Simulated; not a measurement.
N vacancy (broken-bond start) in wurtzite AlN (start: the N site; a neighbour pushed 0.95 Å away from the vacancy, along c; 96-site cell, 2×2×2 shifted sampling). Level of theory: PBE, PAW (plane waves to 420 eV). Total energies of the localised charge states, counted from that of charge +2, and their image corrections (point charge with alignment); the host's valence-band maximum lies at 6.942 eV on the cells' energy zero and its gap is 4.03 eV.

| charge | moment (μB) | E − E(first) (eV) | correction (eV) |
|---|---|---|---|
| +2 | 1.0 | 0.000 | 0.667 |
| +1 | not spin-polarised | 7.616 | 0.135 |
| 0 | 1.0 | 17.982 | 0.000 |

### Question
Derive the transition levels above the valence-band maximum and say which of them are thermodynamic.

### Answer
A level is the Fermi energy at which two charges have equal formation energy: ε(q/q′) = [E(q′) + corr(q′) − E(q) − corr(q)] / (q − q′) − E_VBM.
ε(+2/+1) = [(7.616 + 0.135) − (0.000 + 0.667)] / 1 − 6.942 = 0.14 eV
ε(+1/0) = [(17.982 + 0.000) − (7.616 + 0.135)] / 1 − 6.942 = 3.29 eV
Thermodynamic levels at least 0.1 eV inside the gap: (+2/+1) at 0.14 eV; (+1/0) at 3.29 eV. They hold to tenths of an eV in this cell. Only the charges listed were compared. The geometries come from one start. Flagged in the runs: a host whose relaxation on this sampling wasn't shown to rest, a strain field that reaches the edge of the cell.
